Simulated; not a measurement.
## Pd under a change: biaxial strain +2.50 %, plane normal [111], relaxed out of plane

Consider Pd in the fcc (Cu type) structure (space group Fm-3m, No. 225; a = 3.9455 Å; relaxed with 0.1 eV smearing). Axes: x, y, z lie along the cube axes.

One thing is altered: tensile biaxial strain of 2.50 % in the plane normal to [111], as in epitaxy on a mismatched substrate; the out-of-plane cell vector and the atoms relax.

Level of theory: PBE, no spin-orbit coupling. k-mesh 29×29×29 (Γ-centred); smearing 0.1 eV (Fermi–Dirac).

| quantity | base | changed | shift |
|---|---|---|---|
| volume per atom | 15.35 Å³ | 15.78 Å³ | +0.43 Å³ |
| space group | Fm-3m (No. 225) | R-3m (No. 166) | – |
| shortest interatomic distance | 5.272 bohr | 5.241 bohr | -0.031 bohr |
| energy relative to the base (free energy F) | 0 meV/atom | +15 meV/atom | +15 meV/atom |
| pressure (mean of the normal stresses, compression positive) | 0.0 GPa | -3.9 GPa | -3.9 GPa |
| band gap | zero | zero | – |
| out-of-plane strain | – | -2.18 % | – |
| ratio −ε⊥/ε∥ | – | 0.87 | – |
| mean in-plane stress (compression positive) | – | -5.8 GPa | – |

Final structure (turned so that z lies along the plane normal):

```
CELL_PARAMETERS angstrom
      2.85963     0.00000     0.00000
      1.42982     2.47651     0.00000
      1.42982    -0.82550     2.22831
ATOMIC_POSITIONS crystal
  Pd 0.00000 0.00000 0.00000
```

No phonon test of stability was made. All final runs are without spin polarisation. Pd lies near a magnetic instability that expansion can trigger; it was not tested.
